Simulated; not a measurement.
Unnamed-code run on the (001) slab of Os (cut from a parent of space group no. 194; 4 atoms in the cell): self-consistent single point

Method of the run: PBE (plane waves, PAW; the unnamed code).

Input:

Unnamed-code input:
```yaml
crystal:
  lattice:
    - [2.71635000, 0.00000000, 0.00000000]
    - [-1.35817500, 2.35242800, 0.00000000]
    - [0.00000000, 0.00000000, 20.44758400]
  atoms:
    - { symbol: Os, position_ang: [1.35817636, 0.78414188, 7.00000546] }
    - { symbol: Os, position_ang: [-0.00000136, 1.56828612, 9.14921012] }
    - { symbol: Os, position_ang: [1.35817636, 0.78414188, 11.29837388] }
    - { symbol: Os, position_ang: [-0.00000136, 1.56828612, 13.44757854] }
basis:
  ecutwfc: 30.9 Ry
kpoints:
  mp_grid: { grid: [13, 13, 1] }
hamiltonian:
  xc: pbe
  pseudopotentials: { kind: paw }
scf:
  occupations: { method: fermi_dirac, width: 0.0073 Ry }
output:
  forces: true
  eigenvalues: true
  stress: true
```

Output, abridged:

```
WARN the atoms were moved onto the symmetric positions of the space group found under crystal.symmetry.tolerance 1.0e-5 (fractional …
WARN dft: RAYON_NUM_THREADS=1 ignored (pool sized by the plan → 1); use --threads N
Pseudopotentials: kind: paw
Pseudopotential: Os, paw, valence charge 16
Crystal: 4 atoms, lattice volume = 130.660 Å³
Basis set: ecut = 420.4159175005146 eV, 2595 PW (Γ), exchange–correlation on 40×40×288 points (8 copies of the dense FFT grid, shifted against one another)
Bands: 39, of which v1, the nominal top of the filled ones, is band 32 counted from 1 (31 counted from 0)
Symmetry: 12 space group operations
Space group: P-3m1 (ITA 164), of the structure as read, at distance tolerance 5.1e-5 Å
k-points: 21 of 169
Initial density: superposition of atomic densities (neutral atoms: chi_scale 0, normalization atom), corrected by the library's trained network
Initial wavefunctions: pseudopotential atomic-orbital guess
Eigensolver: davidson
Functional: x = pbe(κ = 0.804, μ = 0.2195149727645171), c = pbe(β = 0.06672455060314922)
SCF iter   1: F=—  HF=-45535.812753 eV  |F-HF|=—  |Δ(HF+E_count)|=         —  Δρ=6.92e-3  dr2=1.80e-1  ethr=1.77e-3  ⟨swp⟩=8.0  Hψ=3956  notcnv=0
all-band conjugate gradients solve this SCF's bands
preconditioner: auto → LDOS
SCF iter   2: F=—  HF=-45535.821824 eV  |F-HF|=—  |Δ(HF+E_count)|=   9.07e-3  Δρ=2.65e-3  dr2=3.10e-2  ethr=2.81e-4  ⟨swp⟩=2.1  Hψ=1498  notcnv=0
SCF iter   3: F=—  HF=-45535.817883 eV  |F-HF|=—  |Δ(HF+E_count)|=   3.94e-3  Δρ=1.29e-3  dr2=7.87e-3  ethr=4.84e-5  ⟨swp⟩=2.6  Hψ=1522  notcnv=0
SCF iter   4: F=—  HF=-45535.816234 eV  |F-HF|=—  |Δ(HF+E_count)|=   1.65e-3  Δρ=2.59e-4  dr2=1.61e-4  ethr=1.23e-5  ⟨swp⟩=2.3  Hψ=1282  notcnv=0
SCF iter   5: F=—  HF=-45535.816234 eV  |F-HF|=—  |Δ(HF+E_count)|=   3.96e-7  Δρ=7.39e-5  dr2=4.92e-6  ethr=2.52e-7  ⟨swp⟩=3.2  Hψ=1682  notcnv=0
SCF iter   6: F=—  HF=-45535.816263 eV  |F-HF|=—  |Δ(HF+E_count)|=   2.87e-5  Δρ=1.76e-5  dr2=6.36e-7  ethr=7.69e-9  ⟨swp⟩=3.2  Hψ=1551  notcnv=0
SCF iter   7: F=-45535.816264 eV  HF=-45535.816263 eV  |F-HF|=6.35e-8  |Δ(HF+E_count)|=   7.06e-7  Δρ=5.10e-6  dr2=2.77e-8  ethr=1.56e-10  ⟨swp⟩=9.3  Hψ=4092  notcnv=0
SCF 1 converged in 7 iterations: F = -45535.816264 eV  dr2 = 2.77e-8
SCF converged after 7 iterations
Free energy (F): -45535.816264 eV
Harris-Foulkes:  -45535.816263 eV  (|F-HF|=6.35e-8)
Internal energy: -45535.706771 eV  (E = F + TS)
E sigma→0 (E₀):  -45535.761517 eV
Entropy (-TS):   -0.109492 eV (-27.373 meV/atom)
Fermi energy:    8.093180 eV
--- Per-component energies (eV) ---
  E_band       = -1392.604335
  E_kinetic    = 2244.648296
  E_local      = -71307.267292  (includes V_loc(G=0)·N_el)
  E_nonlocal   = -7.303876
  E_hartree    = 34823.835493
  E_xc         = -1064.291524
  E_vxc        = -1132.716355  (∫ρ·V_xc dr)
  E_paw        = -36046.950376  (= ΣΔE_a)
  E_vpaw       = -837.610027  (= ΣTr[D̂ρ^β])
  E_aug_tail   = -0.000316  (compensation charges beyond the density's cutoff)
  E_ewald      = 25821.622824
  E_smearing   = -0.109492  (= −TS)
  E_closure    = 0.000000  (closes the sum)
  Σ components = -45535.816264   (vs F -45535.816264, Δ=0.00e0)
--- Forces (eV/Å), atoms counted from 1 ---
  atom   1  Os     0.00000000     0.00000000     0.23134916
  atom   2  Os     0.00000000    -0.00000000    -0.70121677
  atom   3  Os     0.00000000     0.00000000     0.70121677
  atom   4  Os    -0.00000000    -0.00000000    -0.23134916
  max |Σ_I F_I| component: 1.11e-16 eV/Å
--- Stress (GPa, compression-positive) ---
       -0.451755       0.000000       0.000000
        0.000000      -0.451755      -0.000000
        0.000000      -0.000000       0.019383
  P = ⅓ Tr σ = -0.2947 GPa (-2.947 kbar)
  The stress holds the Pulay correction. Without it, at fixed plane waves, as pw.x and ABINIT print it: P = -0.3327 GPa
--- Band table (eV; the first three rows and the last of 21) ---
  k-point 0: bands = ["-78.6041", "-78.5414", "-78.1277", "-78.1274", "-38.4899", "-38.0174", "-37.6578", "-37.6578", "-37.5647", "-37.5647", "-37.5217", "-37.3733", "-37.1116", "-37.1116", "-37.1107", "-37.1107", "-2.3998", "-0.7914", "0.3951", [...]
  k-point 1: bands = ["-78.5996", "-78.5384", "-78.1243", "-78.1240", "-38.4740", "-38.0206", "-37.6942", "-37.6716", "-37.6393", "-37.5741", "-37.4914", "-37.3811", "-37.1561", "-37.1532", "-37.1222", "-37.1212", "-2.1595", "-0.5584", "0.6227", [...]
  k-point 2: bands = ["-78.5868", "-78.5304", "-78.1146", "-78.1144", "-38.4300", "-38.0483", "-37.7953", "-37.7648", "-37.7092", "-37.6005", "-37.4693", "-37.4090", "-37.2795", "-37.2599", "-37.1514", "-37.1500", "-1.4901", "0.0611", "1.2079", [...]
  k-point 20: bands = ["-78.5026", "-78.4965", "-78.0599", "-78.0599", "-38.3480", "-38.3310", "-38.2352", "-38.0665", "-37.9708", "-37.9378", "-37.6620", "-37.6452", "-37.5557", "-37.5360", "-37.4604", "-37.4439", "1.7916", "2.2889", "2.3471", [...]
```

The run converged in 7 iterations.

The starting cell has typed, rounded lattice constants, without a prior relaxation at this level. The slab is cut from that crystal, and its faces are unrelaxed. Its lattice was rescaled by up to half a per cent. Spin-orbit coupling is off. Spin polarisation is off.
